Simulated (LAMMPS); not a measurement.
Ta (bcc) at 4110 K and zero pressure, started from the melt, with several potentials, in cells of 2000 (EAM), 1024 (MEAM) and 250 atoms (SNAP). Diffusion coefficients rise with cell size, so their small differences here don't rank the potentials.

Interatomic potentials used:
- EAM-type CuTa.eam.alloy: classical MD, pair style eam/alloy, file CuTa.eam.alloy (LAMMPS); X. W. Zhou, R. A. Johnson,  H. N. G. Wadley, Phys. Rev. B, 69, 144113 (2004)
- MEAM library.meam-Ta: classical MD, pair style meam, file library.meam (library.meam-Ta) (LAMMPS); Baskes, Phys Rev B, 46, 2727-2742 (1992)
- SNAP Ta06A.snap: MD with a machine-learned potential, pair style snap, file Ta06A.snap (LAMMPS); Thompson, Swiler, Trott, Foiles and Tucker, arxiv.org, 1409.3880 (2014)

| potential | state | volume | first peak of g(r) | coordination number | self-diffusion coefficient of Ta (not corrected for cell size) | mean frequency of the velocity spectrum (diffusive part included) | rough cost (ms per atom and simulated ps) |
|---|---|---|---|---|---|---|---|
| EAM-type CuTa.eam.alloy | liquid | 20.020 ± 0.007 Å³/atom | 2.79 Å, height 2.1 | 13.2 (counted to 4.02 Å) | (6.0 ± 0.1) × 10^-5 cm²/s | - | 1 to 3 |
| MEAM library.meam-Ta | liquid | 22.90 ± 0.03 Å³/atom | 2.71 Å, height 2.1 | 7.67 (counted to 3.54 Å) | (6.4 ± 0.1) × 10^-5 cm²/s | 3.4 THz | 1 to 3 |
| SNAP Ta06A.snap | liquid | 19.94 ± 0.02 Å³/atom | 2.77 Å, height 2.2 | 13.1 (counted to 4.02 Å) | (6.08 ± 0.09) × 10^-5 cm²/s | 3.1 THz | 30 to 100 |

Costs are rough: whole-run CPU time with set-up and analysis, from shared machines, in bands a factor of about three wide.

Caution (rows EAM-type CuTa.eam.alloy; SNAP Ta06A.snap): enthalpy drifts during the constant-pressure average, so the volume's true error may be larger than shown. Both stay liquid.

Caution: the potential MEAM library.meam-Ta is a first-neighbour MEAM set with a 4 Å cutoff, used here without a parameter file and away from the static properties it was fitted to.

Caution (rows MEAM library.meam-Ta; SNAP Ta06A.snap): a run this short can hold a crystal over, or a liquid under, the potential's own melting point, which these runs don't give.

States go by the mean squared displacement: a species diffuses where it passes 1.5 Å², still rises and gives D over 1e-6 cm²/s; a crystal has left its structure where atoms lie 0.35 Å off their sites on average or a cubic box changes its shape by 3 %, or the axial ratios of another lie 8 % off the starting cell's, which the potential's own relaxation can also do.

Errors of D are the spread over four groups of atoms in one short run; a floor of about 5 %, a picked value, is safer.

Errors shown are sampling errors alone.
